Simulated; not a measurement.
The reference is Bi (space group R-3m, No. 166; a = 4.4730 Å, c = 11.2655 Å (hexagonal axes); relaxed with 0.1 eV smearing). Axes: x lies along a and z along c of the hexagonal cell.

The values are results of DFT with PBEsol-D3(BJ), PAW potentials and a 420 eV plane-wave cutoff, spin-orbit coupling left out, earlier PAW set, not measurements.

Base values:

- Pressure: 0.0 GPa
- Shortest interatomic distance: 3.068 Å

It is then changed as follows: tensile biaxial strain of 3.97 % in the plane normal to [001], as in epitaxy on a mismatched substrate; the out-of-plane cell vector and the atoms relax.

Predict the new pressure.

The pressure (mean of the normal stresses, compression positive) goes from zero to -0.6 GPa.

What happens to the shortest interatomic distance?

The shortest interatomic distance grows by 0.120 Å, from 3.068 Å to 3.188 Å. The alternation of short and long distances between layers is lost: each atom now has six practically equal neighbours. The values for the strained cell thus include this structural change and aren't the plain elastic response of the starting structure.

What happens to the ratio −ε⊥/ε∥?

The ratio −ε⊥/ε∥ amounts to 2.14.

How does this affect the energy relative to the base?

The energy (electronic free energy at 0.1 eV smearing) increases by 15 meV/atom.

Whether these cells are dynamically stable was not tested.
